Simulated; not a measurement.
SrTiO3 under a change: biaxial strain +1.80 %, plane normal [001], relaxed out of plane

Consider SrTiO$_{3}$ in the cubic perovskite structure (space group Pm-3m, No. 221; a = 3.936 Å). Axes: x, y, z lie along the cube axes.

Perturbation: tensile biaxial strain of 1.80 % in the plane normal to [001], as in epitaxy on a mismatched substrate; the out-of-plane cell vector and the atoms relax.

Level of theory: plane-wave PAW DFT at the PBE level (unnamed code 420 eV), without spin-orbit coupling. Γ-centred 8×8×8 mesh, Fermi–Dirac width 0.05 eV.

The volume per atom grows by 0.31 Å³ (12.20 Å³ → 12.51 Å³) and the shortest interatomic distance shrinks by 0.021 Å, from 1.968 Å to 1.947 Å. The energy goes up by 8.1 meV/atom and the pressure (mean of the normal stresses, compression positive) falls by 3.833 GPa, from 0.01 GPa to -3.83 GPa. The band gap shrinks by 0.09 eV, from 1.84 eV to 1.75 eV and the gap character comes out as indirect, A → Γ. The out-of-plane strain comes out as -1.06 % and the ratio −ε⊥/ε∥ is 0.59. The mean in-plane stress (compression positive) amounts to -5.7 GPa.

Cost of the whole job for the changed cell (relaxation, final SCF and bands): very roughly 30 core-seconds.

No phonon test of stability was made. The final runs are not spin-polarised. Many cubic perovskites are stable only at high temperature; tilts and polar distortions were not tested. k-point labels follow each cell's own Brillouin zone.
